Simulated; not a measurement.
A self-consistent single point of HgS (F-43m, 2 atoms in the cell) with the unnamed code.

Method: PBEsol, PAW files made with PBE (plane waves; the unnamed code).

```xyz
2
Lattice="0.0000 2.9658 2.9658 2.9658 0.0000 2.9658 2.9658 2.9658 0.0000" Properties=species:S:1:pos:R:3 pbc="T T T"
Hg     0.0000     0.0000     0.0000
S      1.4829     1.4829     1.4829
```

Reference input (self-consistent single point, DFT, PBE, plane waves, PAW files): kpoints.mp_grid.grid = 8 8 8; hamiltonian.xc = pbe; hamiltonian.pseudopotentials = {kind: paw} (the program's default PAW files); scf.occupations.method = fermi_dirac; scf.occupations.width = 0.1 eV. This run's input differs from it in these lines:

Unnamed-code input:
```diff
@@ -12,3 +12,3 @@
 hamiltonian:
-  xc: pbe
+  xc: pbesol
   pseudopotentials: { paw: { folder: ./paw }, kind: paw }
```

Log, with long lists cut:

```
SCF iter   1: F=—  HF=-14555.267867 eV  |F-HF|=—  |Δ(HF+E_count)|=         —  Δρ=2.17e-2  dr2=1.94e-1  ethr=3.10e-3  ⟨swp⟩=6.1  Hψ=2744  notcnv=0
all-band conjugate gradients solve this SCF's bands
preconditioner: auto → none
SCF iter   2: F=—  HF=-14555.232005 eV  |F-HF|=—  |Δ(HF+E_count)|=   3.59e-2  Δρ=1.11e-2  dr2=3.14e-2  ethr=7.47e-4  ⟨swp⟩=2.5  Hψ=892  notcnv=0
SCF iter   3: F=—  HF=-14555.227968 eV  |F-HF|=—  |Δ(HF+E_count)|=   4.04e-3  Δρ=4.67e-3  dr2=8.46e-3  ethr=1.21e-4  ⟨swp⟩=2.3  Hψ=744  notcnv=0
SCF iter   4: F=—  HF=-14555.226791 eV  |F-HF|=—  |Δ(HF+E_count)|=   1.18e-3  Δρ=8.00e-4  dr2=3.24e-4  ethr=3.25e-5  ⟨swp⟩=2.1  Hψ=686  notcnv=0
SCF iter   5: F=—  HF=-14555.226663 eV  |F-HF|=—  |Δ(HF+E_count)|=   1.28e-4  Δρ=2.19e-4  dr2=8.17e-6  ethr=1.25e-6  ⟨swp⟩=2.9  Hψ=1220  notcnv=0
SCF iter   6: F=—  HF=-14555.226661 eV  |F-HF|=—  |Δ(HF+E_count)|=   2.65e-6  Δρ=2.99e-5  dr2=3.27e-7  ethr=3.14e-8  ⟨swp⟩=2.6  Hψ=817  notcnv=0
SCF iter   7: F=-14555.226661 eV  HF=-14555.226661 eV  |F-HF|=6.26e-10  |Δ(HF+E_count)|=   1.77e-8  Δρ=4.61e-6  dr2=7.40e-9  ethr=3.85e-10  ⟨swp⟩=6.3  Hψ=2353  notcnv=0
SCF 1 converged in 7 iterations: F = -14555.226661 eV  dr2 = 7.40e-9
Free energy (F): -14555.226661 eV
Internal energy: -14555.224706 eV  (E = F + TS)
E sigma→0 (E₀):  -14555.225683 eV
Entropy (-TS):   -0.001954 eV (-0.977 meV/atom)
Fermi energy:    7.764671 eV
--- Forces (eV/Å), atoms counted from 1 ---
  atom   1  Hg     0.00000000    -0.00000000     0.00000000
  atom   2  S     -0.00000000     0.00000000    -0.00000000
--- Stress (GPa, compression-positive) ---
       -1.579728       0.000000       0.000000
        0.000000      -1.579728       0.000000
        0.000000       0.000000      -1.579728
  P = ⅓ Tr σ = -1.5797 GPa (-15.797 kbar)
  The stress holds the Pulay correction. Without it, at fixed plane waves, as pw.x and ABINIT print it: P = -1.6101 GPa
```

The run converged in 7 iterations. Against the reference run the pressure goes from 1.64 to -1.58 GPa.

The starting cell comes from a database of computed structures (which also holds hypothetical and non-ambient phases and stackings), without a prior relaxation at this level. Its lattice was rescaled by a random factor within 2.5 % of one. The unnamed code's pressure includes its estimate of the finite-basis (Pulay) stress. The run gives no clean gap (levels at the Fermi energy touch, overlap or are partly filled at this smearing), which alone does not show that the compound is a metal.
